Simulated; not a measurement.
# Input and output of a self-consistent single point for NiGePd (P4/nmm, 6 atoms in the cell) (unnamed code)

Level of theory: PBEsol, PAW files made with PBE (plane waves; the unnamed code).

Input as run:

Unnamed-code input:
```yaml
crystal:
  lattice:
    - [3.61740100, 0.00000000, 0.00000000]
    - [0.00000000, 3.61740100, 0.00000000]
    - [0.00000000, 0.00000000, 6.22998600]
  atoms:
    - { symbol: Ni, position: [0.50000000, 0.50000000, 0.00000000] }
    - { symbol: Ni, position: [0.00000000, 0.00000000, 0.00000000] }
    - { symbol: Ge, position: [0.50000000, 0.00000000, 0.24401000] }
    - { symbol: Ge, position: [0.00000000, 0.50000000, 0.75599000] }
    - { symbol: Pd, position: [0.50000000, 0.00000000, 0.63975000] }
    - { symbol: Pd, position: [0.00000000, 0.50000000, 0.36025000] }
basis:
  ecutwfc: 420.0 eV
kpoints:
  mp_grid:
    grid: [7, 7, 5]
hamiltonian:
  xc: pbesol
  pseudopotentials:
    paw: { folder: ./paw }
    kind: paw
scf:
  occupations:
    method: gaussian
    width: 0.136 eV
output:
  forces: true
  eigenvalues: true
  stress: true
```

Output, abridged:

```
Pseudopotentials: kind: paw
Pseudopotential: Ni, paw, valence charge 18
Pseudopotential: Ge, paw, valence charge 14
Pseudopotential: Pd, paw, valence charge 18
Crystal: 6 atoms, lattice volume = 81.523 Å³
Basis set: ecut = 420 eV, 1573 PW (Γ), exchange–correlation on 50×50×90 points (8 copies of the dense FFT grid, shifted against one another)
Bands: 60, of which v1, the nominal top of the filled ones, is band 50 counted from 1 (49 counted from 0)
Symmetry: 16 space group operations
Space group: P4/nmm (ITA 129), of the structure as read, at distance tolerance 4.3e-5 Å
k-points: 30 of 245
PAW frozen core: Ni, regenerated for the run's functional, and the local potential with it
PAW frozen core: Ge, regenerated for the run's functional, and the local potential with it
PAW frozen core: Pd, regenerated for the run's functional, and the local potential with it
Initial density: superposition of atomic densities (chi_scale 0.1, normalization cell, long waves kept (reshape's long-wave potential 0.12 eV rms))
Initial wavefunctions: pseudopotential atomic-orbital guess
Eigensolver: davidson
Functional: x = pbesol(κ = 0.804, μ = 0.12345679012345678), c = pbesol(β = 0.046)
SCF iter   1: F=—  HF=-33964.935815 eV  |F-HF|=—  |Δ(HF+E_count)|=         —  Δρ=4.42e-1  dr2=3.08e2  ethr=3.10e-3  ⟨swp⟩=5.7  Hψ=6079  notcnv=0
all-band conjugate gradients solve this SCF's bands
preconditioner: auto → Kerker (q_TF=auto, 2.823 Å⁻¹)
SCF iter   2: F=—  HF=-33942.276062 eV  |F-HF|=—  |Δ(HF+E_count)|=    2.27e1  Δρ=1.77e-1  dr2=4.55e1  ethr=3.10e-3  ⟨swp⟩=4.0  Hψ=4652  notcnv=0  defer=95
SCF iter   3: F=—  HF=-33935.189941 eV  |F-HF|=—  |Δ(HF+E_count)|=    7.09e0  Δρ=6.54e-2  dr2=1.47e1  ethr=3.10e-3  ⟨swp⟩=3.1  Hψ=3941  notcnv=0  defer=119
SCF iter   4: F=—  HF=-33933.814023 eV  |F-HF|=—  |Δ(HF+E_count)|=    1.38e0  Δρ=4.90e-2  dr2=2.04e0  ethr=3.10e-3  ⟨swp⟩=2.8  Hψ=2666  notcnv=0  defer=122
SCF iter   5: F=—  HF=-33933.384497 eV  |F-HF|=—  |Δ(HF+E_count)|=   4.30e-1  Δρ=4.81e-2  dr2=1.28e0  ethr=2.04e-3  ⟨swp⟩=3.0  Hψ=2751  notcnv=0  defer=122
SCF iter   6: F=—  HF=-33933.401729 eV  |F-HF|=—  |Δ(HF+E_count)|=   1.72e-2  Δρ=6.46e-3  dr2=6.63e-2  ethr=1.28e-3  ⟨swp⟩=2.1  Hψ=2246  notcnv=0  defer=119
SCF iter   7: F=—  HF=-33933.401297 eV  |F-HF|=—  |Δ(HF+E_count)|=   4.32e-4  Δρ=2.85e-3  dr2=1.11e-2  ethr=6.63e-5  ⟨swp⟩=2.0  Hψ=2664  notcnv=0  defer=119
SCF iter   8: F=—  HF=-33933.396019 eV  |F-HF|=—  |Δ(HF+E_count)|=   5.28e-3  Δρ=9.06e-4  dr2=8.80e-4  ethr=1.11e-5  ⟨swp⟩=2.0  Hψ=2261  notcnv=0  defer=119
SCF iter   9: F=—  HF=-33933.396174 eV  |F-HF|=—  |Δ(HF+E_count)|=   1.55e-4  Δρ=1.06e-3  dr2=8.76e-4  ethr=8.80e-7  ⟨swp⟩=2.0  Hψ=3185  notcnv=0  defer=119
SCF iter  10: F=—  HF=-33933.396108 eV  |F-HF|=—  |Δ(HF+E_count)|=   6.58e-5  Δρ=2.57e-4  dr2=5.40e-5  ethr=8.76e-7  ⟨swp⟩=1.7  Hψ=1828  notcnv=0  defer=119
SCF iter  11: F=—  HF=-33933.396116 eV  |F-HF|=—  |Δ(HF+E_count)|=   7.41e-6  Δρ=4.16e-5  dr2=1.71e-6  ethr=5.40e-8  ⟨swp⟩=1.1  Hψ=1697  notcnv=0  defer=119
SCF iter  12: F=—  HF=-33933.396115 eV  |F-HF|=—  |Δ(HF+E_count)|=   1.29e-7  Δρ=1.25e-5  dr2=1.08e-7  ethr=1.71e-9  ⟨swp⟩=1.7  Hψ=1788  notcnv=0  defer=119
SCF iter  13: F=-33933.396115 eV  HF=-33933.396115 eV  |F-HF|=9.68e-10  |Δ(HF+E_count)|=   9.79e-9  Δρ=1.46e-6  dr2=9.76e-10  ethr=1.00e-10  ⟨swp⟩=10.7  Hψ=8244  notcnv=0
SCF 1 converged in 13 iterations: F = -33933.396115 eV  dr2 = 9.76e-10
SCF converged after 13 iterations
Free energy (F): -33933.396115 eV
Harris-Foulkes:  -33933.396115 eV  (|F-HF|=9.68e-10)
Internal energy: -33933.389037 eV  (E = F + TS)
E sigma→0 (E₀):  -33933.392576 eV
Entropy (-TS):   -0.007078 eV (-1.180 meV/atom)
Fermi energy:    17.548254 eV
--- Per-component energies (eV) ---
  E_band       = -1046.786930
  E_kinetic    = 1771.028859
  E_local      = -13833.346662  (includes V_loc(G=0)·N_el)
  E_nonlocal   = 957.898480
  E_hartree    = 6737.625205
  E_xc         = -644.632266
  E_vxc        = -774.359427  (∫ρ·V_xc dr)
  E_paw        = -14686.889429  (= ΣΔE_a)
  E_vpaw       = -2643.261315  (= ΣTr[D̂ρ^β])
  E_aug_tail   = 0.002339  (compensation charges beyond the density's cutoff)
  E_ewald      = -14237.911067
  E_core_change = 2.835504  (= ΣΔE_core)
  E_smearing   = -0.007078  (= −TS)
  E_closure    = -0.000000  (closes the sum)
  Σ components = -33933.396115   (vs F -33933.396115, Δ=0.00e0)
--- Forces (eV/Å), atoms counted from 1 ---
  atom   1  Ni    -0.00000000     0.00000000     0.00000000
  atom   2  Ni     0.00000000     0.00000000    -0.00000000
  atom   3  Ge     0.00000000     0.00000000     0.12063924
  atom   4  Ge    -0.00000000     0.00000000    -0.12063924
  atom   5  Pd     0.00000000     0.00000000     0.01867354
  atom   6  Pd    -0.00000000     0.00000000    -0.01867354
  max |Σ_I F_I| component: 3.47e-18 eV/Å
--- Stress (GPa, compression-positive) ---
       -4.046185       0.000000       0.000000
        0.000000      -4.046185       0.000000
        0.000000       0.000000      -3.658853
  P = ⅓ Tr σ = -3.9171 GPa (-39.171 kbar)
  The stress holds the Pulay correction. Without it, at fixed plane waves, as pw.x and ABINIT print it: P = -3.9852 GPa
--- Band table (eV; the first three rows and the last of 30) ---
  k-point 0: bands = ["-85.5653", "-85.5486", "-67.4041", "-67.3971", "-46.1622", "-46.1622", "-46.1360", "-46.1185", "-46.0809", "-46.0809", "-33.2306", "-33.2002", "-33.1512", "-33.1512", "-33.1167", "-33.1167", "-7.3088", "-7.3032", "-7.2927", [...]
  k-point 1: bands = ["-85.5653", "-85.5486", "-67.4041", "-67.3971", "-46.1622", "-46.1622", "-46.1360", "-46.1185", "-46.0809", "-46.0809", "-33.2305", "-33.2003", "-33.1512", "-33.1512", "-33.1167", "-33.1167", "-7.3085", "-7.3036", "-7.2924", [...]
  k-point 2: bands = ["-85.5653", "-85.5486", "-67.4041", "-67.3971", "-46.1622", "-46.1622", "-46.1360", "-46.1186", "-46.0809", "-46.0809", "-33.2304", "-33.2004", "-33.1512", "-33.1512", "-33.1167", "-33.1167", "-7.3077", "-7.3044", "-7.2916", [...]
  k-point 29: bands = ["-85.5572", "-85.5564", "-67.4002", "-67.3999", "-46.1713", "-46.1673", "-46.1275", "-46.1266", "-46.0779", "-46.0739", "-33.2157", "-33.2139", "-33.1635", "-33.1610", "-33.1208", "-33.1196", "-7.2979", "-7.2978", "-7.2871", [...]
```

The run converged in 13 iterations.

The starting cell comes from a database of computed structures (which also holds hypothetical and non-ambient phases and stackings), without a prior relaxation at this level. Its lattice was rescaled by a random factor within 2.5 % of one. Spin polarisation is off. With a pressure of about -4 GPa the cell is away from its equilibrium volume at this level. The unnamed code's pressure includes its estimate of the finite-basis (Pulay) stress.
